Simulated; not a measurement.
# Response to strain in Hf

The parent structure is Hf in the hcp (Mg type) structure (space group P6_3/mmc, No. 194; a = 3.2039 Å, c = 5.0724 Å; relaxed with 0.1 eV smearing). Axes: x lies along a and z along c of the hexagonal cell.

Strains are applied to the cell and any free atomic positions relax.

Method: Kohn–Sham DFT with the PBE functional, run with PAW and 420 eV plane waves, without spin-orbit coupling, earlier PAW set.

Candidates:
(a) isotropic strain −1.32 %
(b) uniaxial strain ε_xx = +0.91 %
(c) isotropic strain +3.51 %

Notes on the quantities. energy relative to the base: free energy F.

**Question.** Order them by energy relative to the base, highest first.

**Answer.** (c) isotropic strain +3.51 % (+77 meV/atom), (a) isotropic strain −1.32 % (+12 meV/atom), (b) uniaxial strain ε_xx = +0.91 % (+1.0 meV/atom)

Stability against distortions was not tested. All final runs are without spin polarisation.
